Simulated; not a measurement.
Results of PBE-D4 (plane waves, PAW) for TaSe2 (P6₃/mmc, No. 194; undistorted form, which takes a superstructure on cooling).

Run with plane-wave cutoff 500 eV, scalar-relativistic PAW data made under PBE.

Computed at the level's own relaxed cell.

What does this level give for the volume per atom, equilibrium lattice constant a and c axis length?


volume per atom: 21.41 Å³/atom
equilibrium lattice constant a: 3.435 Å
c axis length: 12.574 Å

Spin–orbit coupling is not included.

Static lattice: no zero-point or thermal effects.

The result took around 6 core-minutes (rough).

The program is an electronic-structure code.
